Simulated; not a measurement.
Problem. Name crystals whose electron-phonon coupling λ lies between 0.51 and 0.8 and whose resistivity at 300 K lies between 28 and 44 μΩ·cm, by PBEsol, DFPT electron-phonon coupling, linearised Boltzmann equation.

Solution. Many crystals can fit; among those computed here:
- NiS (P6_3/mmc): 0.78, 42 μΩ·cm
- MgLa (Pm-3m): 0.51, 41 μΩ·cm
- RhTe2 (P-3m1): 0.71, 31 μΩ·cm
- Lu (P6_3/mmc): 0.57, 43 μΩ·cm

Metals; harmonic phonons alone scatter; means over directions. Halving the electron mesh moves these values by up to 8 %; q meshes are mostly untested. MgLa is a borderline case: its λ lies at the lower edge of the range, and on the halved mesh it is 0.50, just outside. Lu and NiS are borderline in resistivity: both lie closer to the upper edge of 44 μΩ·cm than their values move between the two meshes (by about 4 % and 8 %). Some of the runs warned that the eigensolver left states short of its tolerance. Spin-orbit coupling is left out.

Formula and space group known from diffraction (Crystallography Open Database), not checked to be the room-temperature form: MgLa (Pm-3m), NiS (P6_3/mmc), RhTe2 (P-3m1). Treated as nonmagnetic (a ferromagnetic start lost its moment, other orders weren't tried): NiS (P6_3/mmc). The missing spin-orbit coupling may matter for Lu (P6_3/mmc) and RhTe2 (P-3m1), with their heavy atoms; its effect wasn't computed.
